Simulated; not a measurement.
AlP under a change: tensor shear ε_yz = −0.69 %

The reference is AlP in the zinc blende structure (space group F-43m, No. 216; a = 5.5073 Å). Axes: x, y, z lie along the cube axes.

It is then changed as follows: tensor shear ε_yz = −0.69 % (engineering shear γ = -0.0138), atoms relaxed at fixed cell.

Computed with PBE, scalar-relativistic without spin-orbit coupling, earlier PAW set. Γ-centred 10×10×10 mesh, Fermi–Dirac width 0.05 eV.

| quantity | base | changed | shift |
|---|---|---|---|
| space group | F-43m (No. 216) | Imm2 (No. 44) | – |
| shortest interatomic distance | 2.385 Å | 2.380 Å | -0.005 Å |
| energy relative to the base (free energy F) | 0 meV/atom | +0.8 meV/atom | +0.8 meV/atom |
| pressure (mean of the normal stresses, compression positive) | 0.00 GPa | 0.00 GPa | 0.00 GPa |
| band gap | 1.63 eV | 1.57 eV | -0.067 eV |
| gap character | – | indirect, Γ → X | – |
| smallest direct gap | 3.09 eV | 3.02 eV | -0.07 eV |
| valence-band top at Γ (three highest levels, from the VBM) | 0.00, 0.00, 0.00 eV | 0.00, -0.06, -0.11 eV | – |
| valley order (the lowest conduction-band minima on the path, energy above the VBM, named in the base's zone) | X along ⟨100⟩ 1.63 eV; L along ⟨111⟩ 2.72 eV; Γ 3.09 eV | X along [100] 1.57 eV; X along [001] 1.58 eV; L along [111] 2.61 eV; L along [1-11] 2.72 eV; Γ 3.02 eV | – |
| stress (xx, yy, zz, yz, xz, xy; compression positive) | – | (-0.01, 0.00, 0.00, 0.84, 0.00, 0.00) GPa | – |

Final structure:

```yaml
crystal:
  lattice:
    - [0.00000, 2.73467, 2.73467]
    - [2.75367, -0.01900, 2.75367]
    - [2.75367, 2.75367, -0.01900]
  atoms:
    - { symbol: P, position: [0.24901, 0.25099, 0.25099] }
    - { symbol: Al, position: [0.00099, 0.99901, 0.99901] }
```

The cells carry an imposed strain or load. Stability against distortions was not tested. k-point labels follow each cell's own Brillouin zone.
